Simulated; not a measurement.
BaCd₂P₂ (P-3m1, No. 164, 5 atoms in the cell; start mp-8279) was calculated with PBEsol (PAW).

Numerical settings: plane-wave cutoff 520 eV, 12×12×6 k mesh (along the axes of the cell as run), Fermi–Dirac smearing 0.01 eV, scalar-relativistic PAW data made under PBE.

Cell (relaxed with PBEsol):

```cif
data_BaCd2P2
_chemical_formula_sum 'Ba1 Cd2 P2'
_space_group_name_H-M_alt 'P-3m1'
_space_group_IT_number 164
_space_group_name_Hall '-P 3 2"'
_cell_length_a 4.36801
_cell_length_b 4.36801
_cell_length_c 7.46771
_cell_angle_alpha 90.000
_cell_angle_beta 90.000
_cell_angle_gamma 120.000
loop_
_atom_site_label
_atom_site_type_symbol
_atom_site_symmetry_multiplicity
_atom_site_Wyckoff_symbol
_atom_site_fract_x
_atom_site_fract_y
_atom_site_fract_z
_atom_site_occupancy
Ba1 Ba 1 a 0.00000 0.00000 0.00000 1
Cd1 Cd 2 d 0.66667 0.33333 0.36863 1
P1 P 2 d 0.33333 0.66667 0.26519 1
```

Problem. What does this level give for the band gap and smallest direct gap on the k points sampled?

Solution. 
- band gap = 0.77 eV
- smallest direct gap on the k points sampled = 0.83 eV

Spin–orbit coupling is not included.

The computed numbers hold no vibrational or temperature effects.

It cost about 50 core-seconds (a rough figure) of CPU time.

A start named mp-… is a Materials Project structure, which need not be a measured phase.
